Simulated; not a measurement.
**TiB2: energy against strain**

TiB2 (AlB2 type, P6/mmm, 8.558 Å³/atom at rest, c along z) under a strain ε along a direction in the basal plane (axis x), the other axes held. PBE in a plane-wave DFT program (PAW, default set), 420 eV, 22×22×18 Γ-centred mesh, Fermi-Dirac smearing 0.10 eV; ions are relaxed within the symmetry of each cell.

Here s stands for strain and y for E less E0.

```csv
strain (%),E less E0 (meV/atom)
-1.50,3.98
-1.00,1.74
-0.50,0.42
0.00,0.00
0.50,0.45
1.00,1.74
1.50,3.86
3.00,?
```

The 7 complete rows are fitted with a parabola, y against s. Least squares gives y = -0.001 - 0.0236·s + 1.7424·s². Residuals (row less fit): 0.025, -0.025, -0.026, 0.001, 0.027, 0.022, -0.024; standard error 0.031 (degrees of freedom: 4). Twice the quadratic coefficient over the volume, 2 × 1.7424 meV × 10⁴ × 0.1602 / 8.558 Å³, is the elastic constant C11 = 652 ± 5 GPa.

### Question
Estimate the missing y (s = 3.00); what did the run itself give?

### Answer
y = -0.001 - 0.0236 × 3.0 + 1.7424 × 3.0² = 15.610 meV/atom. The calculation gives 14.88 meV/atom, 0.730 meV/atom below the prediction (4.9 % of the range of y in the table). The row lies outside the fitted rows, so this is an extrapolation. From the scatter of the fitted rows alone, a prediction at this place has a standard error of 0.117 meV/atom, so the miss is 6.2 times that.

One order more, fitted to all 13 runs of the series, follows each within 0.01, so the miss is the next term of a smooth law. In a metal these values are sensitive to mesh and smearing; energies are taken to zero smearing, stresses follow the free energy. Rows are the converged runs of the series near zero and its far end; series whose fitted rows scatter by over a few per cent of the range, as at a crossing or softening among them, aren't shown in this form. Most that stay on the fit to the last digits aren't either.
